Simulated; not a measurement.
Structure of amorphous Si20O44 on fcc Rh (111) (periodic cell): The frame is taken from a snapshot of dynamics held at 1485 K (mean kinetic temperature of the stretch 1389 K), run with the CHGNet potential and a short-range wall. O atoms were pushed apart under 1.9 Å during the dynamics, to hinder bonds among them. The film was packed at a set density and make-up, and crystal atoms are held in the hot stages. The stretch lasted under a few ps.

```yaml
crystal:
  lattice:
    - [8.12466, 0.00000, 0.00000]
    - [0.00000, 9.38155, 0.00000]
    - [0.00000, 0.00000, 21.86530]
  atoms:
    - { symbol: Rh, position: [0.01938, 0.18414, 0.01024] }
    - { symbol: Rh, position: [0.20665, 0.46044, 0.00581] }
    - { symbol: Rh, position: [0.99267, 0.70042, 0.01123] }
    - { symbol: Rh, position: [0.17929, 0.93675, 0.01943] }
    - { symbol: Rh, position: [0.34553, 0.16201, 0.00915] }
    - { symbol: Rh, position: [0.52525, 0.41314, 0.00378] }
    - { symbol: Rh, position: [0.32100, 0.68136, 0.00638] }
    - { symbol: Rh, position: [0.48854, 0.88561, 0.97691] }
    - { symbol: Rh, position: [0.64629, 0.16489, 0.01889] }
    - { symbol: Rh, position: [0.86439, 0.40610, 0.01522] }
    - { symbol: Rh, position: [0.67973, 0.65540, 0.00109] }
    - { symbol: Rh, position: [0.78567, 0.91129, 0.00660] }
    - { symbol: Rh, position: [0.16667, 0.08333, 0.11485] }
    - { symbol: Rh, position: [0.00000, 0.33333, 0.11485] }
    - { symbol: Rh, position: [0.16667, 0.58334, 0.11485] }
    - { symbol: Rh, position: [0.00000, 0.83334, 0.11485] }
    - { symbol: Rh, position: [0.50000, 0.08333, 0.11485] }
    - { symbol: Rh, position: [0.33333, 0.33333, 0.11485] }
    - { symbol: Rh, position: [0.50000, 0.58334, 0.11485] }
    - { symbol: Rh, position: [0.33333, 0.83334, 0.11485] }
    - { symbol: Rh, position: [0.83333, 0.08333, 0.11485] }
    - { symbol: Rh, position: [0.66666, 0.33333, 0.11485] }
    - { symbol: Rh, position: [0.83333, 0.58334, 0.11485] }
    - { symbol: Rh, position: [0.66666, 0.83334, 0.11485] }
    - { symbol: Rh, position: [0.00000, 0.00000, 0.21598] }
    - { symbol: Rh, position: [0.16667, 0.25000, 0.21598] }
    - { symbol: Rh, position: [0.00000, 0.50000, 0.21598] }
    - { symbol: Rh, position: [0.16667, 0.75000, 0.21598] }
    - { symbol: Rh, position: [0.33333, 0.00000, 0.21598] }
    - { symbol: Rh, position: [0.50000, 0.25000, 0.21598] }
    - { symbol: Rh, position: [0.33333, 0.50000, 0.21598] }
    - { symbol: Rh, position: [0.50000, 0.75000, 0.21598] }
    - { symbol: Rh, position: [0.66666, 0.00000, 0.21598] }
    - { symbol: Rh, position: [0.83333, 0.25000, 0.21598] }
    - { symbol: Rh, position: [0.66666, 0.50000, 0.21598] }
    - { symbol: Rh, position: [0.83333, 0.75000, 0.21598] }
    - { symbol: Rh, position: [0.00698, 0.16546, 0.32282] }
    - { symbol: Rh, position: [0.17680, 0.40980, 0.33166] }
    - { symbol: Rh, position: [0.01379, 0.64171, 0.31528] }
    - { symbol: Rh, position: [0.15375, 0.87304, 0.33139] }
    - { symbol: Rh, position: [0.32101, 0.12984, 0.38756] }
    - { symbol: Rh, position: [0.51438, 0.40622, 0.33141] }
    - { symbol: Rh, position: [0.35223, 0.64076, 0.32565] }
    - { symbol: Rh, position: [0.49873, 0.93985, 0.30908] }
    - { symbol: Rh, position: [0.66500, 0.19258, 0.34370] }
    - { symbol: Rh, position: [0.82178, 0.42811, 0.31344] }
    - { symbol: Rh, position: [0.67949, 0.67537, 0.31803] }
    - { symbol: Rh, position: [0.84421, 0.93380, 0.31985] }
    - { symbol: Si, position: [0.82236, 0.74344, 0.54436] }
    - { symbol: Si, position: [0.77842, 0.37180, 0.67033] }
    - { symbol: Si, position: [0.08474, 0.97156, 0.42720] }
    - { symbol: Si, position: [0.75188, 0.41880, 0.52342] }
    - { symbol: Si, position: [0.00472, 0.78283, 0.86767] }
    - { symbol: Si, position: [0.51021, 0.50381, 0.86575] }
    - { symbol: Si, position: [0.39136, 0.08927, 0.61044] }
    - { symbol: Si, position: [0.89715, 0.66399, 0.66688] }
    - { symbol: Si, position: [0.37489, 0.34505, 0.52676] }
    - { symbol: Si, position: [0.62006, 0.08777, 0.70361] }
    - { symbol: Si, position: [0.07367, 0.34562, 0.75100] }
    - { symbol: Si, position: [0.23938, 0.08768, 0.72954] }
    - { symbol: Si, position: [0.88118, 0.47987, 0.86025] }
    - { symbol: Si, position: [0.05940, 0.30338, 0.46359] }
    - { symbol: Si, position: [0.36595, 0.77674, 0.85066] }
    - { symbol: Si, position: [0.20499, 0.84909, 0.53307] }
    - { symbol: Si, position: [0.36316, 0.58203, 0.74899] }
    - { symbol: Si, position: [0.66474, 0.85314, 0.43569] }
    - { symbol: Si, position: [0.27982, 0.58433, 0.61751] }
    - { symbol: Si, position: [0.91201, 0.91932, 0.75755] }
    - { symbol: O, position: [0.29530, 0.43472, 0.58559] }
    - { symbol: O, position: [0.40382, 0.18307, 0.54566] }
    - { symbol: O, position: [0.20502, 0.22082, 0.77503] }
    - { symbol: O, position: [0.63629, 0.28125, 0.70132] }
    - { symbol: O, position: [0.20082, 0.46486, 0.73887] }
    - { symbol: O, position: [0.00480, 0.39091, 0.39548] }
    - { symbol: O, position: [0.53086, 0.36951, 0.91039] }
    - { symbol: O, position: [0.88367, 0.30840, 0.49880] }
    - { symbol: O, position: [0.78386, 0.02976, 0.73336] }
    - { symbol: O, position: [0.77887, 0.54208, 0.69498] }
    - { symbol: O, position: [0.07843, 0.62255, 0.64439] }
    - { symbol: O, position: [0.46668, 0.47167, 0.79211] }
    - { symbol: O, position: [0.96928, 0.31999, 0.68714] }
    - { symbol: O, position: [0.17714, 0.26843, 0.96277] }
    - { symbol: O, position: [0.23682, 0.96666, 0.58161] }
    - { symbol: O, position: [0.91523, 0.40353, 0.92519] }
    - { symbol: O, position: [0.55586, 0.40437, 0.50611] }
    - { symbol: O, position: [0.86718, 0.92322, 0.41425] }
    - { symbol: O, position: [0.27142, 0.15073, 0.66220] }
    - { symbol: O, position: [0.07888, 0.13333, 0.47316] }
    - { symbol: O, position: [0.82384, 0.58425, 0.51592] }
    - { symbol: O, position: [0.50362, 0.90180, 0.88141] }
    - { symbol: O, position: [0.31026, 0.70749, 0.56560] }
    - { symbol: O, position: [0.99847, 0.83199, 0.53722] }
    - { symbol: O, position: [0.55514, 0.99693, 0.41655] }
    - { symbol: O, position: [0.87778, 0.89842, 0.83397] }
    - { symbol: O, position: [0.23657, 0.35755, 0.46892] }
    - { symbol: O, position: [0.70140, 0.54920, 0.84772] }
    - { symbol: O, position: [0.56483, 0.03725, 0.62964] }
    - { symbol: O, position: [0.97609, 0.61885, 0.83871] }
    - { symbol: O, position: [0.66070, 0.84522, 0.51709] }
    - { symbol: O, position: [0.89758, 0.76695, 0.72737] }
    - { symbol: O, position: [0.37069, 0.74586, 0.77861] }
    - { symbol: O, position: [0.38132, 0.63114, 0.88371] }
    - { symbol: O, position: [0.58824, 0.72493, 0.40953] }
    - { symbol: O, position: [0.78303, 0.74312, 0.61592] }
    - { symbol: O, position: [0.17699, 0.85251, 0.86580] }
    - { symbol: O, position: [0.91687, 0.82752, 0.93554] }
    - { symbol: O, position: [0.22861, 0.87125, 0.46342] }
    - { symbol: O, position: [0.42340, 0.60343, 0.67389] }
    - { symbol: O, position: [0.96809, 0.36271, 0.81089] }
    - { symbol: O, position: [0.45211, 0.04427, 0.74052] }
    - { symbol: O, position: [0.75801, 0.36946, 0.59688] }
    - { symbol: O, position: [0.09276, 0.96482, 0.73926] }
```

These are PBE, scalar-relativistic without spin-orbit coupling (plane waves to 420 eV, PAW) values and carry that method's errors. Sampling: a 2×2×1 Γ-centred mesh; Fermi-Dirac width 0.1 eV; no spin polarisation.

Task: What static pressure (without the ions' kinetic part) does the frame have on this sampling and cutoff?

Result: -1.68 GPa

Task: Give the DFT forces beside those of the CHGNet potential, and the mean absolute difference of the components.

Result: 
```csv
atom,Fx,Fy,Fz,Fx CHGNet,Fy CHGNet,Fz CHGNet
Rh1,-1.36,-2.03,1.31,-2.29,-2.42,1.58
Rh2,-1.75,-2.61,0.67,-1.13,-2.09,0.51
Rh3,0.68,-0.95,0.25,0.34,-0.76,0.01
Rh4,-0.25,-1.60,-0.73,-0.41,-0.75,-0.30
Rh5,-0.17,0.53,0.06,1.01,-0.23,0.61
Rh6,0.15,0.24,0.00,-0.09,0.40,0.12
Rh7,0.98,1.39,1.26,1.01,1.28,0.89
Rh8,0.16,1.20,-1.04,0.29,1.18,-0.74
Rh9,1.57,-0.54,-0.17,1.30,-0.44,-0.27
Rh10,-1.69,1.77,-0.48,-1.12,1.39,-0.05
Rh11,-0.87,-0.08,1.53,-0.69,-0.48,0.88
Rh12,0.96,1.47,0.64,0.35,1.29,0.79
Rh13,0.02,0.37,0.87,-0.02,0.46,0.49
Rh14,0.32,-0.03,0.58,0.35,-0.06,0.23
Rh15,0.01,0.17,-0.61,-0.03,0.05,-0.23
Rh16,-0.10,0.25,0.39,-0.10,0.18,-0.06
Rh17,-0.22,-0.16,0.32,-0.35,-0.37,0.05
Rh18,0.17,0.22,0.04,0.07,0.01,-0.45
Rh19,0.06,-0.01,-0.86,-0.05,0.00,-0.68
Rh20,0.30,0.10,-0.08,0.29,-0.09,-0.19
Rh21,0.07,-0.05,-0.48,0.25,-0.08,-0.48
Rh22,0.16,0.36,-0.49,-0.06,0.24,-0.12
Rh23,0.08,-0.14,-0.49,-0.14,0.09,-0.42
Rh24,-0.15,-0.05,-0.24,-0.14,-0.05,-0.54
Rh25,0.21,0.33,0.23,0.21,0.03,0.40
Rh26,0.20,-0.06,0.48,0.11,0.11,0.60
Rh27,0.33,-0.39,-0.65,0.27,-0.33,-0.05
Rh28,0.16,-0.17,0.12,0.24,0.06,0.22
Rh29,-0.20,0.11,-0.40,-0.50,0.18,0.18
Rh30,-0.04,-0.04,0.46,0.02,-0.02,0.70
Rh31,-0.03,-0.16,0.59,-0.01,-0.12,0.58
Rh32,-0.23,0.06,0.27,-0.19,-0.13,0.40
Rh33,0.30,0.01,0.04,0.39,0.30,0.05
Rh34,-0.04,-0.16,0.34,-0.04,-0.18,0.56
Rh35,-0.26,0.11,0.25,-0.39,0.04,0.18
Rh36,0.08,0.11,0.50,0.04,0.03,0.37
Rh37,0.42,-0.02,-0.62,0.57,-0.09,-0.41
Rh38,0.83,-0.36,-1.12,0.81,-0.54,-1.16
Rh39,0.12,0.99,-0.14,-0.05,0.61,-0.16
Rh40,1.30,2.00,-0.92,1.28,1.59,-0.46
Rh41,0.22,-0.58,-1.82,0.38,-0.44,-1.54
Rh42,-1.26,0.75,-1.60,-1.09,0.09,-0.81
Rh43,-0.55,0.96,-1.04,-0.18,0.67,-0.83
Rh44,-0.17,0.01,2.24,-0.28,0.05,1.56
Rh45,0.30,-2.20,-0.57,-0.05,-1.50,-0.61
Rh46,0.81,-1.14,0.51,0.42,-0.87,0.36
Rh47,-1.01,0.16,0.21,-0.48,0.48,0.14
Rh48,-0.81,-0.83,-1.12,-0.56,-0.22,-0.71
Si49,-0.96,2.87,-0.42,-0.90,3.10,-0.78
Si50,1.55,2.05,-0.06,1.43,2.23,-0.09
Si51,-0.67,1.57,-0.13,-0.58,1.36,-0.36
Si52,-0.88,1.18,3.31,-0.66,1.08,2.96
Si53,-5.19,-0.06,0.01,-4.65,-0.27,-0.11
Si54,1.95,-1.68,-2.24,1.90,-1.35,-2.31
Si55,-5.05,-1.41,-4.39,-4.96,-1.20,-4.27
Si56,-0.73,0.89,1.68,-0.79,0.83,1.62
Si57,0.07,1.21,0.38,-0.14,0.93,0.05
Si58,-2.52,2.61,-0.62,-2.51,2.73,-0.75
Si59,0.03,-1.39,0.22,0.15,-1.46,0.17
Si60,2.17,-0.48,1.83,1.90,-0.52,1.89
Si61,0.17,-2.12,-0.80,0.05,-1.82,-0.76
Si62,-4.62,-1.33,-3.20,-4.13,-1.42,-2.74
Si63,0.11,6.53,1.28,0.12,6.52,1.64
Si64,-1.12,-3.72,4.64,-1.53,-3.35,4.37
Si65,-0.37,-2.53,-2.30,-0.45,-2.33,-2.20
Si66,2.18,7.44,4.93,2.12,7.15,4.90
Si67,-1.16,3.52,1.89,-1.03,3.62,1.83
Si68,-0.10,-1.87,2.99,0.00,-2.16,3.32
O69,0.39,-2.21,-1.51,0.29,-2.27,-1.46
O70,0.00,-0.47,1.23,0.00,-0.60,1.29
O71,-0.76,-1.37,-0.95,-0.60,-1.72,-0.89
O72,-0.84,-3.93,0.51,-0.80,-4.06,0.51
O73,2.39,4.99,-0.57,2.43,5.22,-0.65
O74,0.02,-1.07,1.21,-0.28,-0.73,1.42
O75,-1.03,0.17,1.17,-0.89,0.11,0.60
O76,0.42,0.53,-0.77,0.16,0.52,-0.71
O77,-1.39,1.47,-1.09,-1.45,1.57,-1.15
O78,-0.19,-2.55,-0.47,-0.16,-2.66,-0.55
O79,2.30,-0.75,-1.17,2.47,-0.78,-1.15
O80,-0.56,0.61,0.55,-0.66,0.48,0.51
O81,-0.33,-0.75,0.58,-0.34,-0.70,0.62
O82,1.61,0.43,-1.15,1.58,1.09,-1.79
O83,2.99,3.09,1.96,2.98,3.22,2.01
O84,-0.43,0.44,0.26,-0.55,0.56,-0.55
O85,0.20,0.42,-0.85,0.07,0.53,-0.85
O86,0.31,-0.57,1.63,0.12,-0.60,1.38
O87,-0.63,0.84,-0.73,-0.60,0.80,-0.74
O88,0.32,-3.65,-1.83,0.20,-3.30,-1.69
O89,-0.25,-1.38,-0.60,-0.34,-1.48,-0.57
O90,-1.88,-2.10,0.41,-1.82,-2.13,-0.05
O91,-0.94,0.44,-1.18,-0.99,0.38,-1.10
O92,-0.32,-1.03,-0.64,-0.27,-1.26,-0.56
O93,-0.22,0.83,-1.20,-0.30,0.60,-0.86
O94,1.01,-0.10,-2.89,0.77,0.15,-3.04
O95,4.71,2.13,2.48,4.95,2.44,2.53
O96,-0.80,0.10,1.27,-0.72,0.07,1.46
O97,3.07,-0.13,2.32,3.13,-0.18,2.23
O98,3.15,3.84,1.33,3.07,3.70,1.34
O99,2.35,-1.20,-2.60,2.40,-1.25,-2.43
O100,-0.03,-0.74,-0.90,-0.04,-0.69,-0.99
O101,-0.35,-1.01,-1.42,-0.38,-1.36,-1.78
O102,0.13,-2.77,2.16,0.05,-2.62,1.84
O103,-1.59,-6.35,-3.47,-1.75,-6.23,-3.09
O104,0.21,-0.24,0.49,0.25,-0.25,0.59
O105,4.36,-0.57,-0.35,4.36,-0.66,-0.36
O106,0.94,-1.77,0.63,0.97,-1.44,0.36
O107,-0.12,0.64,-2.81,0.51,0.23,-2.74
O108,-2.16,-0.28,0.75,-2.25,-0.30,0.83
O109,-2.73,0.92,1.81,-2.61,0.72,1.66
O110,-1.37,-0.14,0.60,-1.21,0.01,0.56
O111,-0.31,0.55,-0.87,-0.26,0.51,-0.65
O112,3.68,2.08,-0.82,3.59,2.15,-0.88
```
(forces in eV/Å)
Mean absolute difference 0.186 eV/Å against an r.m.s. DFT component of 1.62 eV/Å.
